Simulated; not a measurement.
Start of a relaxation of MoS2 on MoS2 on MoS2 (MoS2 trigonal-prismatic (1H); facing S atop S, which symmetry holds and which is mostly a maximum against sliding):

```yaml
crystal:
  lattice:
    - [3.15398, 0.00000, 0.00000]
    - [-1.57699, 2.73143, 0.00000]
    - [0.00000, 0.00000, 33.56000]
  atoms:
    - { symbol: S, position: [0.66667, 0.33333, 0.26818] }
    - { symbol: Mo, position: [0.33333, 0.66667, 0.31466] }
    - { symbol: S, position: [0.66667, 0.33333, 0.36114] }
    - { symbol: S, position: [0.66667, 0.33333, 0.45352] }
    - { symbol: Mo, position: [0.00000, 0.00000, 0.50000] }
    - { symbol: S, position: [0.66667, 0.33333, 0.54648] }
    - { symbol: S, position: [0.66667, 0.33333, 0.63886] }
    - { symbol: Mo, position: [0.33333, 0.66667, 0.68534] }
    - { symbol: S, position: [0.66667, 0.33333, 0.73182] }
```

Computed with PBE+D3(BJ) (plane waves to 420 eV, PAW). No spin–orbit coupling; the runs are not spin-polarised. Its k-point mesh 12×12×1, Fermi–Dirac width 0.01 eV. A dipole correction is on.

Held fixed: the whole cell; free forces relaxed under 0.012 eV/Å.

**Question.** What does it relax into, and how much energy is released?

**Answer.** The energy falls by 0.104 eV, and the end has space group P-6m2, which the start had and the run cannot lower; the largest move of an atom within the cell is 0.402 Å (S9).

```yaml
crystal:
  lattice:
    - [3.15398, 0.00000, 0.00000]
    - [-1.57699, 2.73143, 0.00000]
    - [0.00000, 0.00000, 33.56000]
  atoms:
    - { symbol: S, position: [0.66667, 0.33333, 0.25620] }
    - { symbol: Mo, position: [0.33333, 0.66667, 0.30290] }
    - { symbol: S, position: [0.66667, 0.33333, 0.34954] }
    - { symbol: S, position: [0.66667, 0.33333, 0.45336] }
    - { symbol: Mo, position: [0.00000, 0.00000, 0.49998] }
    - { symbol: S, position: [0.66667, 0.33333, 0.54660] }
    - { symbol: S, position: [0.66667, 0.33333, 0.65048] }
    - { symbol: Mo, position: [0.33333, 0.66667, 0.69711] }
    - { symbol: S, position: [0.66667, 0.33333, 0.74382] }
```
